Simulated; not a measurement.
Start of a relaxation of (Ta,Nb)ON alloy cell NbTa7N8O8 (baddeleyite start), prepared with a machine-learned potential:

```xyz
48
Lattice="4.1479 5.0758 5.1675 -4.1452 5.0719 -5.1658 -5.8811 5.0731 5.1645" Properties=species:S:1:pos:R:3 pbc="T T T"
Ta    -4.1619     7.3820     3.6982
Ta    -3.3017     7.3859    -1.4714
Ta     0.8502     7.3869     3.6932
Nb    -4.1466    12.4545     3.7072
Ta    -1.7165     7.8389     1.4680
Ta    -2.5767     7.8350     6.6376
Ta    -6.7286     7.8340     1.4730
Nb    -1.7318     2.7664     1.4590
Ta    -2.1493     9.9170     4.0521
Ta     2.8667     4.8441     4.0475
Ta    -1.2801     4.8503    -1.1112
Ta    -2.1430     4.8472     4.0535
Ta    -3.7291     5.3039     1.1141
Ta    -8.7451    10.3768     1.1186
Ta    -4.5983    10.3706     6.2774
Ta    -3.7354    10.3737     1.1126
N     -3.6142     8.8536     5.0086
N     -2.7492     8.8495    -0.1579
N     -2.7518     3.7769    -0.1563
N     -7.7505     8.8668    -0.1458
N     -2.2642     6.3673     0.1575
N     -3.1291     6.3714     5.3240
N     -3.1266    11.4440     5.3224
N      1.8721     6.3541     5.3120
N     -2.6957     6.3167     2.7369
N     -7.7088    11.3897     2.7399
N     -3.5639    11.3917     7.9023
N     -2.6916    11.3785     2.7356
N     -3.1827     8.9042     2.4293
N      1.8304     3.8312     2.4263
N     -2.3145     3.8292    -2.7361
N     -3.1867     3.8424     2.4306
O     -4.9862     6.7514     1.7817
O     -4.1108     6.7557    -3.3883
O      0.0339     6.7650     1.7768
O     -4.9841    11.8201     1.7653
O     -0.8922     8.4696     3.3845
O     -1.7676     8.4653     8.5544
O     -5.9123     8.4559     3.3894
O     -0.8943     3.4008     3.4008
O     -0.4598     9.2894     0.8048
O     -1.3260     9.2902     5.9689
O     -5.4715     9.2871     0.8113
O     -0.4600     4.2421     0.8098
O     -5.4186     5.9315     4.3613
O     -4.5524     5.9307    -0.8027
O     -0.4069     5.9338     4.3549
O     -5.4184    10.9788     4.3564
```

Method: PBE (plane waves to 420 eV, PAW). Spin–orbit coupling is left out; the runs are not spin-polarised. Its k-point mesh 3×3×3, Fermi–Dirac width 0.01 eV.

Held fixed: nothing of the cell; free forces relaxed under 0.03 eV/Å.

Question: What does it relax into, and how much energy is released?

Answer: The energy falls by 0.270 eV, and the end has space group P-1.

```xyz
48
Lattice="4.1318 5.0627 5.1405 -4.1279 5.0622 -5.1432 -5.8776 5.0588 5.1542" Properties=species:S:1:pos:R:3 pbc="T T T"
Ta    -4.1579     7.3561     3.6919
Ta    -3.2867     7.3615    -1.4598
Ta     0.8445     7.3602     3.6833
Nb    -4.1474    12.4161     3.7003
Ta    -1.7159     7.8276     1.4597
Ta    -2.5870     7.8223     6.6113
Ta    -6.7182     7.8236     1.4683
Nb    -1.7263     2.7676     1.4513
Ta    -2.1513     9.8899     4.0375
Ta     2.8537     4.8255     4.0278
Ta    -1.2761     4.8314    -1.1136
Ta    -2.1477     4.8242     4.0315
Ta    -3.7225     5.2938     1.1141
Ta    -8.7275    10.3582     1.1237
Ta    -4.5977    10.3524     6.2651
Ta    -3.7260    10.3596     1.1201
N     -3.6358     8.8251     5.0420
N     -2.7609     8.8305    -0.1077
N     -2.7691     3.7719    -0.1122
N     -7.7605     8.8234    -0.1041
N     -2.2380     6.3587     0.1096
N     -3.1129     6.3533     5.2592
N     -3.1046    11.4118     5.2638
N      1.8868     6.3603     5.2556
N     -2.6740     6.2950     2.6834
N     -7.6745    11.3576     2.6912
N     -3.5479    11.3567     7.8342
N     -2.6763    11.3592     2.6882
N     -3.1997     8.8888     2.4681
N      1.8007     3.8261     2.4604
N     -2.3258     3.8270    -2.6826
N     -3.1975     3.8245     2.4633
O     -4.9955     6.7050     1.7963
O     -4.1194     6.7026    -3.3497
O      0.0086     6.7078     1.7882
O     -4.9968    11.7628     1.7870
O     -0.8782     8.4787     3.3552
O     -1.7544     8.4811     8.5012
O     -5.8823     8.4759     3.3633
O     -0.8769     3.4210     3.3645
O     -0.4397     9.2379     0.7806
O     -1.3130     9.2351     5.9297
O     -5.4450     9.2355     0.7902
O     -0.4444     4.1791     0.7813
O     -5.4341     5.9458     4.3709
O     -4.5608     5.9486    -0.7782
O     -0.4288     5.9482     4.3613
O     -5.4293    11.0046     4.3703
```
